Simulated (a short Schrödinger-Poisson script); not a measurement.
Solved with a short Schrödinger-Poisson script written for these runs: one-band effective-mass equation with BenDaniel-Duke matching, electrons, heavy and light holes apart, hard walls at the outer ends, one valence edge for both holes (no strain splitting), no charge, excitons, band mixing or non-parabolicity; under a field the levels are quasi-bound states of a box, listed while three quarters of their weight lies within 4 nm of the wells.

System: single In0.25Ga0.75N/GaN quantum well.

From the first side: 12 nm GaN; 3 nm In0.25Ga0.75N, built-in field 3300 kV/cm; 12 nm GaN.

Constants are typed, rounded textbook-type inputs, not results; the design itself was drawn at random and stands for no fabricated device. In0.25Ga0.75N: direct gap (eV) 2.493, conduction-band edge (eV) 0, electron mass (mₑ) 0.1675, heavy-hole mass 1.7, light-hole mass 0.3. GaN: direct gap (eV) 3.43, conduction-band edge (eV) 0.656, electron mass (mₑ) 0.2, heavy-hole mass 1.9, light-hole mass 0.33.

The valence-band edge of each layer lies one gap below its conduction-band edge. The electron's potential energy rises along the stack by the applied field and, inside the well alone, by the built-in field (unscreened; none in the barriers). Mesh 0.03 nm at interfaces.

Question: Give the squared e1-hh1 overlap at zero applied field; the e1-hh1 transition at zero applied field (eV); the shift of e1-hh1 at 185 kV/cm (meV).

Answer: squared e1-hh1 overlap at zero applied field: 0.02; e1-hh1 transition at zero applied field (eV): 2.160; shift of e1-hh1 at 185 kV/cm (meV): -42.4. Excitons, screening of the built-in field, fields in the barriers and alloy fluctuations are left out, and strain enters only through the typed gaps and offsets, so measured lines lie elsewhere.
